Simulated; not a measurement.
# A computed series for YN: response to strain

The reference is YN in the rock salt structure (space group Fm-3m, No. 225).

```yaml
crystal:
  lattice:
    - [0.00000, 2.45292, 2.45292]
    - [2.45292, 0.00000, 2.45292]
    - [2.45292, 2.45292, 0.00000]
  atoms:
    - { symbol: Y, position: [0.00000, 0.00000, 0.00000] }
    - { symbol: N, position: [0.50000, 0.50000, 0.50000] }
```

Cartesian axes are those of the cell as printed.

Strains are applied to the cell and any free atomic positions relax; under biaxial strain the out-of-plane vector relaxes too.

Level of theory: Kohn–Sham DFT with the PBE functional, run with PAW and 420 eV plane waves, no spin-orbit coupling.

Notes on the quantities. pressure: mean of the normal stresses, compression positive; energy relative to the base: free energy F.

| case | pressure | energy relative to the base | band gap | ratio −ε⊥/ε∥ |
|---|---|---|---|---|
| base | 0.0 kbar | 0 meV/atom | 0.21 eV | – |
| biaxial strain −2.50 %, plane normal [001], relaxed out of plane | 69.4 kbar | +23 meV/atom | 0.06 eV | 0.55 |
| biaxial strain −2.00 %, plane normal [001], relaxed out of plane | 53.7 kbar | +14 meV/atom | 0.09 eV | 0.55 |
| biaxial strain −1.50 %, plane normal [001], relaxed out of plane | 38.9 kbar | +7.8 meV/atom | 0.12 eV | 0.54 |
| biaxial strain +0.50 %, plane normal [001], relaxed out of plane | -11.4 kbar | ___ | 0.19 eV | – |
| biaxial strain +1.00 %, plane normal [001], relaxed out of plane | -22.0 kbar | +3.1 meV/atom | ___ | 0.51 |
| biaxial strain +1.50 %, plane normal [001], relaxed out of plane | -32.0 kbar | +6.9 meV/atom | 0.14 eV | 0.51 |
| biaxial strain +2.00 %, plane normal [001], relaxed out of plane | ___ | +12 meV/atom | 0.12 eV | 0.50 |
| biaxial strain +2.50 %, plane normal [001], relaxed out of plane | ___ | +18 meV/atom | 0.10 eV | 0.50 |
| biaxial strain +3.00 %, plane normal [001], relaxed out of plane | -58.0 kbar | +26 meV/atom | 0.08 eV | 0.49 |

Task: Fill in the withheld entries from the trend.

Result: 
- biaxial strain +0.50 %, plane normal [001], relaxed out of plane, energy relative to the base: +0.8 meV/atom
- biaxial strain +1.00 %, plane normal [001], relaxed out of plane, band gap: 0.17 eV
- biaxial strain +2.00 %, plane normal [001], relaxed out of plane, pressure: -41.3 kbar
- biaxial strain +2.50 %, plane normal [001], relaxed out of plane, pressure: -49.9 kbar

No phonon test of stability was made. The zero or small gap of YN can change with the level of theory.
